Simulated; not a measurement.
Cell of hcp Zr on wurtzite ZnO (1 0 0) (film cut as (0 0 1) and strained to the substrate, but rearranged in relaxation, so that it now lies with hcp (1 0 0) planes along the interface; started from cuts of the bulks and a machine-learned relaxation; slabs Zn10O10 and Zr8, which can lie off the formulas), relaxed at this level with a, b, gamma of the cell held:

```yaml
crystal:
  lattice:
    - [5.29366, 0.00060, -0.04447]
    - [0.00010, 3.27903, 0.10422]
    - [0.22603, 0.82193, 25.37056]
  atoms:
    - { symbol: Zn, position: [0.54113, 0.57699, 0.09216] }
    - { symbol: Zn, position: [0.98452, 0.10318, 0.03932] }
    - { symbol: O, position: [0.91405, 0.57979, 0.08635] }
    - { symbol: O, position: [0.41129, 0.09559, 0.05466] }
    - { symbol: Zn, position: [0.53721, 0.02205, 0.20215] }
    - { symbol: Zn, position: [0.03495, 0.54251, 0.16086] }
    - { symbol: O, position: [0.91532, 0.02349, 0.19916] }
    - { symbol: O, position: [0.41398, 0.54066, 0.16460] }
    - { symbol: Zn, position: [0.53474, 0.46635, 0.31381] }
    - { symbol: Zn, position: [0.03481, 0.98612, 0.27401] }
    - { symbol: O, position: [0.91377, 0.46746, 0.31157] }
    - { symbol: O, position: [0.41383, 0.98497, 0.27626] }
    - { symbol: Zn, position: [0.53444, 0.90994, 0.42696] }
    - { symbol: Zn, position: [0.03684, 0.43043, 0.38567] }
    - { symbol: O, position: [0.91349, 0.91177, 0.42323] }
    - { symbol: O, position: [0.41494, 0.42891, 0.38866] }
    - { symbol: Zn, position: [0.48381, 0.34918, 0.54851] }
    - { symbol: Zn, position: [0.04042, 0.87544, 0.49566] }
    - { symbol: O, position: [0.91042, 0.35681, 0.53316] }
    - { symbol: O, position: [0.41332, 0.87256, 0.50147] }
    - { symbol: Zr, position: [0.45984, 0.79807, 0.65052] }
    - { symbol: Zr, position: [0.95666, 0.31759, 0.61105] }
    - { symbol: Zr, position: [0.96063, 0.76218, 0.72149] }
    - { symbol: Zr, position: [0.46070, 0.24435, 0.75755] }
    - { symbol: Zr, position: [0.46077, 0.69011, 0.86633] }
    - { symbol: Zr, position: [0.96073, 0.20794, 0.83028] }
    - { symbol: Zr, position: [0.96019, 0.65421, 0.93731] }
    - { symbol: Zr, position: [0.45740, 0.13469, 0.97677] }
```

Calculation: PBE (plane waves to 420 eV, PAW). Spin–orbit coupling is left out; the runs are not spin-polarised. Its k-point mesh 6×9×1, Fermi–Dirac width 0.05 eV.

Give the plane-averaged electrostatic potential energy of an electron along the normal (the smooth PAW potential), about its mean over the cell.


```tsv
z (Å)	V (eV)
0.000	1.59
0.281	3.30
0.422	3.29
0.704	2.44
0.844	1.43
1.126	-0.23
1.267	-0.49
1.548	-0.24
1.689	-0.38
1.970	-0.41
2.111	-0.56
2.393	-0.04
2.533	1.06
2.815	4.16
2.955	5.42
3.237	6.38
3.378	5.81
3.659	2.94
3.800	1.28
4.081	-0.94
4.222	-1.32
4.504	-1.79
4.644	-1.87
4.926	-1.33
5.067	-1.08
5.348	0.78
5.489	2.37
5.770	5.66
5.911	6.59
6.192	6.35
6.333	5.20
6.615	1.73
6.755	0.23
7.037	-1.32
7.178	-1.56
7.459	-2.01
7.600	-1.79
7.881	-1.25
8.022	-0.64
8.303	2.05
8.444	3.83
8.726	6.50
8.866	6.89
9.148	5.42
9.289	3.81
9.570	0.51
9.711	-0.59
9.992	-1.37
10.133	-1.66
10.415	-1.74
10.555	-1.47
10.837	-0.82
10.977	0.15
11.259	3.27
11.400	4.90
11.681	6.40
11.822	6.08
12.103	3.86
12.244	2.22
12.526	-0.19
12.666	-0.63
12.948	-0.41
13.089	-0.42
13.370	-0.23
13.511	-0.37
13.792	-0.13
13.933	0.61
14.214	2.58
14.355	3.07
14.637	3.24
14.777	2.60
15.059	-0.31
15.200	-1.82
15.481	-4.04
15.622	-4.68
15.903	-5.40
16.044	-5.40
16.325	-4.69
16.466	-4.05
16.748	-1.85
16.888	-0.35
17.170	2.52
17.311	3.28
17.592	2.44
17.733	1.06
18.014	-2.13
18.155	-3.51
18.437	-5.48
18.577	-6.12
18.859	-6.24
18.999	-5.68
19.281	-3.81
19.422	-2.48
19.703	0.77
19.844	2.29
20.125	3.66
20.266	3.19
20.548	0.45
20.688	-1.22
20.970	-4.03
21.111	-5.03
21.392	-6.31
21.533	-6.39
21.814	-5.33
21.955	-4.42
22.236	-1.84
22.377	-0.24
22.659	2.65
22.799	3.33
23.081	2.30
23.222	0.91
23.503	-2.11
23.644	-3.32
23.925	-4.79
24.066	-5.21
24.347	-5.37
24.488	-5.06
24.770	-3.88
24.910	-2.87
25.192	0.00
```
